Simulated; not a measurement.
Input and output of a self-consistent single point for Ti3SiC2 (P6_3/mmc, 12 atoms in the cell) (unnamed code).

Method of the run: PBE, PAW files (plane waves; the unnamed code).

```yaml
crystal:
  lattice:
    - [3.12446, 0.00000, 0.00000]
    - [-1.56223, 2.70587, 0.00000]
    - [0.00000, 0.00000, 18.00958]
  atoms:
    - { symbol: Ti, position: [0.66667, 0.33333, 0.36492] }
    - { symbol: Ti, position: [0.33333, 0.66667, 0.63508] }
    - { symbol: Ti, position: [0.33333, 0.66667, 0.86492] }
    - { symbol: Ti, position: [0.66667, 0.33333, 0.13508] }
    - { symbol: Ti, position: [0.00000, 0.00000, 0.50000] }
    - { symbol: Ti, position: [0.00000, 0.00000, 0.00000] }
    - { symbol: Si, position: [0.00000, 0.00000, 0.75000] }
    - { symbol: Si, position: [0.00000, 0.00000, 0.25000] }
    - { symbol: C, position: [0.33333, 0.66667, 0.42751] }
    - { symbol: C, position: [0.66667, 0.33333, 0.57249] }
    - { symbol: C, position: [0.66667, 0.33333, 0.92751] }
    - { symbol: C, position: [0.33333, 0.66667, 0.07249] }
```

Reference input (self-consistent single point, DFT, PBE, plane waves, PAW files): basis.ecutwfc = 420 eV; kpoints.mp_grid.grid = 8 8 2; hamiltonian.xc = pbe; hamiltonian.pseudopotentials = {kind: paw} (the program's default PAW files); scf.occupations.method = methfessel_paxton; scf.occupations.width = 0.272 eV. This run's input differs from it in these lines:

Unnamed-code input:
```diff
@@ -20,3 +20,3 @@
 basis:
-  ecutwfc: 420.0
+  ecutwfc: 380.0
 kpoints:
```

Log, with long lists cut:

```
SCF iter   1: F=—  HF=-17287.926595 eV  |F-HF|=—  |Δ(HF+E_count)|=         —  Δρ=1.01e-1  dr2=2.28e1  ethr=3.10e-3  ⟨swp⟩=5.0  Hψ=3896  notcnv=0
all-band conjugate gradients solve this SCF's bands
preconditioner: auto → Kerker (q_TF=auto, 2.526 Å⁻¹)
SCF iter   2: F=—  HF=-17283.669001 eV  |F-HF|=—  |Δ(HF+E_count)|=    4.26e0  S|Δr|=    0.00e0  Δρ=3.15e-2  dr2=2.52e0  ethr=3.10e-3  ⟨swp⟩=2.7  Hψ=2173  notcnv=0  defer=52
   [... lines left out ...]
SCF iter   7: F=—  HF=-17283.176634 eV  |F-HF|=—  |Δ(HF+E_count)|=   1.42e-5  S|Δr|=    0.00e0  Δρ=5.91e-5  dr2=1.07e-5  ethr=2.47e-7  ⟨swp⟩=1.8  Hψ=1217  notcnv=0  defer=41
SCF iter   8: F=—  HF=-17283.176753 eV  |F-HF|=—  |Δ(HF+E_count)|=   1.20e-4  S|Δr|=    0.00e0  Δρ=1.73e-5  dr2=6.76e-7  ethr=1.12e-8  ⟨swp⟩=2.0  Hψ=1602  notcnv=0  defer=41
SCF iter   9: F=-17283.176753 eV  HF=-17283.176753 eV  |F-HF|=2.31e-8  |Δ(HF+E_count)|=   7.10e-8  S|Δr|=    0.00e0  Δρ=4.22e-6  dr2=3.47e-8  ethr=1.04e-10  ⟨swp⟩=11.4  Hψ=5151  notcnv=0
SCF 1 converged in 9 iterations: F = -17283.176753 eV  dr2 = 3.47e-8
Stability not checked (fill_not_monotonic)
Free energy (F): -17283.176753 eV
Internal energy: -17283.138498 eV  (E = F + TS)
E sigma→0 (E₀):  -17283.167189 eV
Entropy (-TS):   -0.038255 eV (-3.188 meV/atom)
Fermi energy:    12.815517 eV
--- Forces (eV/Å), atoms counted from 1 ---
  atom   1  Ti     0.00000000     0.00000000     0.35477904
  atom   2  Ti     0.00000000    -0.00000000    -0.35477904
  atom   3  Ti     0.00000000    -0.00000000     0.35477904
  atom   4  Ti     0.00000000     0.00000000    -0.35477904
   [... lines left out ...]
  atom  12  C      0.00000000    -0.00000000     0.04555494
--- Stress (GPa, compression-positive) ---
       -8.711861       0.000000       0.000000
        0.000000      -8.711861       0.000000
        0.000000       0.000000      -9.321944
  P = ⅓ Tr σ = -8.9152 GPa (-89.152 kbar)
  The stress holds the Pulay correction. Without it, at fixed plane waves, as pw.x and ABINIT print it: P = -9.2333 GPa
```

The run converged in 9 iterations. Against the reference run the free energy goes up by 2.5 meV/atom, the pressure stays at -8.92 GPa and the largest force moves little (0.354 to 0.355 eV/Å).

The starting cell comes from a database of computed structures (which also holds hypothetical and non-ambient phases and stackings), without a prior relaxation at this level. Its lattice was rescaled by a random factor within 2.5 % of one. Spin polarisation is off. The unnamed code's pressure includes its estimate of the finite-basis (Pulay) stress. The cutoff lies below the one recommended for these files.
